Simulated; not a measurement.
Terminations of the (111)A surface of zinc-blende GaAs (Ga plane on top), measured from the surface '2x2 with 3 H on 4 top atoms'. Atoms come from or go to: Ga: alpha gallium, H: ½ H2(g), I: ½ I2(g), N: ½ N2(g), O: ½ O2(g), S: ⅛ S8(g). ΔE is the energy of forming the row's surface from that one (negative: more stable at these reservoirs); the vacuum level's shift is aligned on the shared bottom. No zero-point or thermal terms. These are constructed structures in small cells; real faces may alloy, dewet or reconstruct in larger ones, and not all known structures of the face are among them. Slabs of about 14 Å, Fermi-Dirac smearing of 0.025 eV. Bottom of the slabs: H caps. Relaxed from the named starts with such symmetry as they have, on meshes of like density; energies extrapolated to zero smearing; spin only where a row says so; no spin-orbit coupling, no U. Brackets mark spin-polarised runs, whose order is one that fits the cell. Where a second, spin-polarised start was run, the lower counts. A dash marks a value that is undefined for that row (no clear gap, or no work function of a gapped slab) or was not read reliably on its mesh.

All values below come from PBE (plane waves to 420 eV, PAW).

```
surface                                           atoms added per 1x1  ΔE per 1x1 (eV)  slab gap (eV)  shift of the vacuum level (eV)  work function (eV)
------------------------------------------------  -------------------  ---------------  -------------  ------------------------------  ------------------
2x2 with 3 NH2 on 4 top atoms                        +0.75 H, +0.75 N              [?]           0.70                           -0.32                   –
Ga trimer, 2x2 (like top atoms buckled by 1.1 Å)    +0.75 Ga, -0.75 H             0.56           0.44                           -0.67                   –
2x2 with 3 OH on 4 top atoms                                  +0.75 O            -2.03           0.68                            0.67                   –
I on every top atom [spin start, no net moment]         -0.75 H, +1 I              [?]              –                            0.31                5.47
2x2 Ga adatom at H3                                 +0.25 Ga, -0.75 H              [?]              –                           -0.82                   –
SH on every top atom [spin start, no net moment]        +0.25 H, +1 S            -0.80              –                            0.77                6.07
```

Task: Complete the blanks.

Result: 
- 2x2 with 3 NH2 on 4 top atoms, ΔE per 1x1 (eV): -0.66
- I on every top atom [spin start, no net moment], ΔE per 1x1 (eV): -0.96
- 2x2 Ga adatom at H3, ΔE per 1x1 (eV): 0.38
